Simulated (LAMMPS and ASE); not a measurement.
Interatomic potentials scored against PBE on 6 thermal frames of KNaCl2 melt or glass, 64 atoms, from CHGNet MD at 840 K and 0 GPa (started from the melt; by its diffusion the run was liquid).

Reference: DFT, PBE, plane waves, the unnamed code's default PAW set, run with the unnamed code at one k-point, whose own sampling error enters the misses (most for metals); rms force 0.38 eV/Å, static pressure -0.3 GPa, which carries the basis error of a finite cutoff. Potentials ran in LAMMPS and ASE. The frames were drawn by CHGNet 0.3.0, which favours it. The MPtrj networks were trained on PBE and PBE+U, and their training set holds relaxations of crystals, many of these compositions among them. Potentials trained on another functional, or fitted to measurement, also carry the gap between that and the reference.

- SevenNet-0: SevenNet-0, trained on MPtrj
- ionic pair potential joung2008: classical MD, rigid Lennard-Jones ions of Joung and Cheatham, J. Phys. Chem. B 112, 9020 (2008), set for SPC/E water, PPPM sums, 10 Å cutoff with tail terms
- CHGNet 0.3.0: CHGNet 0.3.0, trained on MPtrj (PBE and PBE+U)
- ffield.eim: classical MD, LAMMPS pair style eim, file ffield.eim
- SevenNet-l3i5: SevenNet-l3i5, trained on MPtrj
- CHGNet r2SCAN: CHGNet transfer-learned on r2SCAN data

Problem. Order SevenNet-0, ionic pair potential joung2008, CHGNet 0.3.0, ffield.eim, SevenNet-l3i5 by force error, lowest first.

Solution. SevenNet-l3i5 (0.053 eV/Å), SevenNet-0 (0.063 eV/Å), CHGNet 0.3.0 (0.087 eV/Å), ionic pair potential joung2008 (0.74 eV/Å), ffield.eim (3.0 eV/Å)
